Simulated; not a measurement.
This concerns the energy of the reaction as written. Reaction: 2 S (Fddd) + Ti (hcp) → cell A. A negative value means that the right-hand side lies lower.

Cell A: a layer of TiS2 (CdI2 type, P-3m1), 3 atoms, hexagonal cell of 3.36 Å (9.8 Å²), symmetry P-3m1 within 0.02 Å, 2.9 Å thick under 16 Å of vacuum, in-plane vectors held at the crystal's; planes from bottom to top: S | Ti | S; all atoms within 0.5 Å of the crystal's sites, in a cell too small to show a reconstruction; spin state with PBE: run without spin, k-point mesh 10×10×1.
```
CELL_PARAMETERS angstrom
      3.35911     0.00000     0.00000
     -1.67955     2.90907     0.00000
      0.00000     0.00000    18.75887
ATOMIC_POSITIONS crystal
  S  0.66667 0.33333 0.42341
  Ti 0.00000 0.00000 0.50000
  S  0.33333 0.66667 0.57659
```

Reference: S (Fddd), 32 atoms in the cell, k-point mesh 4×4×4 on the run's own vectors. Conventional cell: a = 10.321 Å, b = 12.692 Å, c = 24.375 Å, α = 90.00°, β = 90.00°, γ = 90.00°.

Reference: Ti (hcp, P6₃/mmc), 2 atoms in the cell; spin state with PBE: run without spin, k-point mesh 24×24×14 on the run's own vectors. Conventional cell: a = 2.887 Å, b = 2.887 Å, c = 4.577 Å, α = 90.00°, β = 90.00°, γ = 120.00°.

Computed with an electronic-structure code (plane waves, PAW), the program's default PAW set, cutoff 500 eV. The structures are at rest with PBE+D3(BJ), within the held lattices; other levels are single points on them. Neutral cells; Fermi-Dirac smearing of at most 0.10 eV in the solids, energies taken to zero width. The lattices are those relaxed with PBE+D3(BJ), so at other levels the solids can be strained, which adds to the spread. Larger cells are relaxed from a start prepared with the learned potential CHGNet, on a coarser mesh till forces fall under 0.03 eV/Å, which some starts already meet. A dispersion term (D3(BJ), or D4 for r2SCAN) was computed beside these levels and is taken off wherever the name lacks it. Nuclei at rest; no vibrational terms. The structures are the rest points that the relaxations reached, not proven lowest.

Give the value at the level r2SCAN+D4.

-4.39 eV, for 2 S (Fddd) + Ti (hcp) → cell A.

What do the other levels give, and how wide is the spread?


```tsv
Level	value (eV)	less r2SCAN+D4
r2SCAN	-4.45	-0.06
```

The levels shown span 0.06 eV, from r2SCAN (-4.45) to r2SCAN+D4 (-4.39).

The program is a quantum-chemistry and plane-wave code.
